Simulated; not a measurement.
## Ge on the (100) surface of germanium (p(2x2) alternately buckled dimers; a constructed slab, bottom: dihydride, held), one in a cell of 66 Å², started at the site 'bridge Ge-Ge (span 4.1 Å)'

These are PBE (plane waves to 420 eV, PAW) values and carry that method's errors.

Slab: 41 atoms, 11.3 Å thick at the start with caps and adatoms under the adsorbate (thin: gaps and levels are the slab's own); k 3x3x1, smearing 0.01 eV, dipole-corrected; 24 atoms held, the rest relaxed; no symmetry held; spin-polarised, no spin-orbit, no U, no dispersion correction. The starting moment vanished. At the end it is bonded to 2 Ge. In PBE this state lies 0.17 eV over the lowest of the starts that converged ('hollow Ge-Ge-Ge over Ge at depth 3.0 Å').

```
Item                                                                                                                                                                                          Value
-----------------------------------------------------------------------------------------------------------------  --------------------------------------------------------------------------------
energy of the end state, in which the adsorbate broke or entered a bond of the host, against an atom in bulk germanium                                                                           0.61 eV
change of the step from the bottom to the top vacuum level, against the clean slab                                                                                                        -0.056 eV
energy released by relaxation                                                                                                                                                               0.91 eV
height of the binding atom over the mean of the top host atoms                                                                                                   1.32 Å
magnetic moment of the cell                                                                                                                                                                 0.00 μB
largest move of a host atom                                                                                                                                                                  0.69 Å
caution                                                                                                            the clean host was not checked against rearrangement in a larger or rattled cell
note                                                                                                                                in the relaxation the adsorbate left its starting site by 1.3 Å
cost                                                                                                                                                                    very roughly 2.4 core-hours
```

A negative adsorption energy means that the adsorbate is more stable on the surface than in its reference.
